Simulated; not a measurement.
Start of a relaxation of a bare Au wire along [100], 9 atoms a period:

```yaml
crystal:
  lattice:
    - [15.50000, 0.00000, 0.00000]
    - [0.00000, 15.50000, 0.00000]
    - [0.00000, 0.00000, 4.16000]
  atoms:
    - { symbol: Au, position: [0.36581, 0.36581, 0.00000] }
    - { symbol: Au, position: [0.36581, 0.50000, 0.50000] }
    - { symbol: Au, position: [0.36581, 0.63419, 0.00000] }
    - { symbol: Au, position: [0.50000, 0.36581, 0.50000] }
    - { symbol: Au, position: [0.50000, 0.50000, 0.00000] }
    - { symbol: Au, position: [0.50000, 0.63419, 0.50000] }
    - { symbol: Au, position: [0.63419, 0.36581, 0.00000] }
    - { symbol: Au, position: [0.63419, 0.50000, 0.50000] }
    - { symbol: Au, position: [0.63419, 0.63419, 0.00000] }
```

Computed with PBE (plane waves to 420 eV, PAW). Mesh 1×1×16. No spin polarisation. Periodic along z alone, with about 11 Å of vacuum beside it. An idealised model, cut from the bulk lattice. Values not marked SOC lack spin–orbit coupling. Fermi–Dirac width 0.05 eV. Atoms and the period are free.

**Question.** What does it relax into, and how much energy is released?

**Answer.** The free energy falls by 2.614 eV a period.

```yaml
crystal:
  lattice:
    - [15.50000, 0.00000, 0.00000]
    - [0.00000, 15.50000, 0.00000]
    - [0.00000, 0.00000, 2.73503]
  atoms:
    - { symbol: Au, position: [0.34594, 0.34594, 0.00000] }
    - { symbol: Au, position: [0.31655, 0.50000, 0.50000] }
    - { symbol: Au, position: [0.34594, 0.65406, 0.00000] }
    - { symbol: Au, position: [0.50000, 0.31655, 0.50000] }
    - { symbol: Au, position: [0.50000, 0.50000, 0.00000] }
    - { symbol: Au, position: [0.50000, 0.68345, 0.50000] }
    - { symbol: Au, position: [0.65406, 0.34594, 0.00000] }
    - { symbol: Au, position: [0.68345, 0.50000, 0.50000] }
    - { symbol: Au, position: [0.65406, 0.65406, 0.00000] }
```
